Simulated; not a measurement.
**Si on the 1x1 (100) surface of monoclinic ZrO2 (cut with top plane 2 O), one in a 1x1 cell, started at the site 'bridge O-O (span 5.4 Å)'**

Host crystal: monoclinic ZrO2, with a band gap (PBE, scalar-relativistic without spin-orbit coupling).

Level of theory: PBE (plane waves to 420 eV, PAW).

Model: 25-atom slab, 9.4 Å thick at the start under the adsorbate (thin: gaps and levels are the slab's own), 4x4x1 mesh, Fermi-Dirac 0.01 eV, dipole correction, 12 atoms held, the rest relaxed; no symmetry held; spin-polarised, ending with about 2.0 μB a cell; orders that need a larger cell were not tried, no spin-orbit, no U, no dispersion correction. At the end it is bonded to O + 2 Zr. In PBE this state lies 0.50 eV over the lowest of the starts that converged ('top O').

| Property | Value |
|---|---|
| adsorption energy against an atom of silicon | 1.89 eV |
| gap of the slab on its k-mesh | 0.31 eV |
| highest filled level below the top vacuum level | 4.73 eV |
| change of the step from the bottom to the top vacuum level, against the clean slab | 0.029 eV |
| energy released by relaxation | 1.71 eV |
| height of the binding atom over the mean of the host atoms within 0.3 Å of the top one | 0.949 Å |
| magnetic moment of the cell | 2.00 μB |
| nearest host atoms of the binding atom | O at 1.72 Å, Zr at 3.06 Å, O at 3.07 Å |
| largest move of a host atom | 0.37 Å |
| caution | the clean host was not checked against rearrangement in a larger or rattled cell |
| note | in the relaxation the adsorbate left its starting site by 1.1 Å |
| cost | very roughly 50 core-minutes |

A negative adsorption energy means that the adsorbate is more stable on the surface than in its reference.
